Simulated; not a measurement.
Antifluorite Na₂S was calculated with r²SCAN0 (PAW).

Settings: plane-wave cutoff 520 eV, 8×8×8 k mesh, Fermi–Dirac smearing 0.01 eV, scalar-relativistic PAW data made under PBE.

Cell (measured lattice):

```
CELL_PARAMETERS angstrom
      0.00000     3.26290     3.26290
      3.26290     0.00000     3.26290
      3.26290     3.26290     0.00000
ATOMIC_POSITIONS crystal
  Na 0.25000 0.25000 0.25000
  Na 0.75000 0.75000 0.75000
  S  0.00000 0.00000 0.00000
```

Question: What does this level give for the band gap?

Answer: 
* **band gap**: 4.47 eV (on the SCF k mesh) (direct)

Note: cell and atoms aren't relaxed at this level (pressure -0.5 GPa).
